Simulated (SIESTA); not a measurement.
A self-consistent single point of SrMg6Zn (Amm2, 8 atoms in the cell) with SIESTA.

Computed with SIESTA with GGA PBEsol, numerical atomic orbitals DZP, PseudoDojo PBEsol standard norm-conserving potentials (rewritten from UPF to PSML).

```
CELL_PARAMETERS angstrom
      5.05318     0.00000     0.00000
      0.00000     3.33378     5.76197
      0.00000    -3.33378     5.76197
ATOMIC_POSITIONS crystal
  Sr 0.50000 0.67442 0.67442
  Mg 0.00000 0.30238 0.84176
  Mg 0.00000 0.84176 0.30238
  Mg 0.00000 0.33078 0.33078
  Mg 0.50000 0.16074 0.68096
  Mg 0.50000 0.68096 0.16074
  Mg 0.50000 0.16249 0.16249
  Zn 0.00000 0.84646 0.84646
```

Reference input (self-consistent single point, DFT, GGA PBEsol, numerical atomic orbitals DZP, PseudoDojo PBEsol standard norm-conserving potentials (rewritten from UPF to PSML)): XC.functional = GGA; XC.authors = PBEsol; potentials = PseudoDojo PBEsol standard; PAO.BasisSize = DZP; PAO.EnergyShift = 0.01 Ry; MeshCutoff = 400 Ry; kgrid.MonkhorstPack = 5 4 4; OccupationFunction = MP; OccupationMPOrder = 1; ElectronicTemperature = 0.2 eV; MaxSCFIterations = 150; SCF.Mixer.Method = Pulay. This run's input differs from it in these lines:

```diff
@@ -33,3 +33,3 @@
 PAO.EnergyShift              0.01 Ry
-MeshCutoff                   400 Ry
+MeshCutoff                   520 Ry
 %block kgrid.MonkhorstPack
```

Output (repeated stretches shortened):

```
        iscf     Eharris(eV)        E_KS(eV)     FreeEng(eV)     dDmax    Ef(eV) dHmax(eV)
   scf:    1   -15347.744794   -15981.214225   -15981.235880  3.208509 -1.344794130.785379
   scf:    2   -16090.020349   -16251.197822   -16251.194524  3.616877 -2.934544 50.413969
   scf:    3   -16297.791240   -16277.190322   -16277.188957  0.531295 -2.791867 28.745727
   scf:    4   -16292.317380   -16286.742873   -16286.741679  0.844221 -2.756357  9.175254
   scf:    5   -16287.495156   -16287.342667   -16287.341854  0.269110 -2.766555  2.047355
   [... 6 lines left out ...]
   scf:   12   -16287.678991   -16287.678991   -16287.677480  0.000200 -2.776467  0.000849
   scf:   13   -16287.678991   -16287.678991   -16287.677480  0.000034 -2.776503  0.000364
   scf:   14   -16287.678990   -16287.678991   -16287.677480  0.000021 -2.776542  0.000034
   scf:   15   -16287.678991   -16287.678991   -16287.677480  0.000001 -2.776545  0.000017
SCF Convergence by DM+H criterion
max |DM_out - DM_in|         :     0.0000008781
max |H_out - H_in|      (eV) :     0.0000171029
SCF cycle converged after 15 iterations

Using DM_out to compute the final energy and forces

siesta: E_KS(eV) =           -16287.6790

siesta: E_KS - E_eggbox =    -16287.6790

siesta: Atomic forces (eV/Ang):
     1   -0.000000   -0.000000    0.023833
     2   -0.000000   -0.121921   -0.212879
     3   -0.000000    0.121921   -0.212879
     4    0.000000   -0.000000    0.026216
     5   -0.000000    0.044624   -0.074179
     6   -0.000000   -0.044624   -0.074179
     7   -0.000000    0.000000    0.114507
     8    0.000000    0.000000    0.384274
   Tot   -0.000000   -0.000000   -0.025286
   Max    0.384274
   Res    0.111315    sqrt( Sum f_i^2 / 3N )
   Max    0.384274    constrained

   [... lines left out ...]
siesta: FreeEng =    -16287.677480
   [... lines left out ...]
siesta:    -0.015281   -0.000000   -0.000000
siesta:    -0.000000   -0.007535   -0.000000
siesta:    -0.000000   -0.000000   -0.014967

siesta: Cell volume =        194.134203 Ang**3

siesta: Pressure (static):
siesta:                Solid            Molecule  Units
siesta:           0.00013717          0.00011565  Ry/Bohr**3
siesta:           0.01259469          0.01061829  eV/Ang**3
siesta:          20.17891241         17.01237288  kBar
```

The run converged in 15 iterations. Against the reference run the free energy rises by 2.1 meV/atom, the pressure hardly changes (2.04 to 2.02 GPa) and the largest force stays at 0.384 eV/Å.

The starting cell comes from a database of computed structures (which also holds hypothetical and non-ambient phases and stackings), without a prior relaxation at this level. Its lattice was rescaled by a random factor within 2.5 % of one. Values carry the incompleteness of an atom-centred basis.

Cost on one core of a shared machine: roughly 60 s.
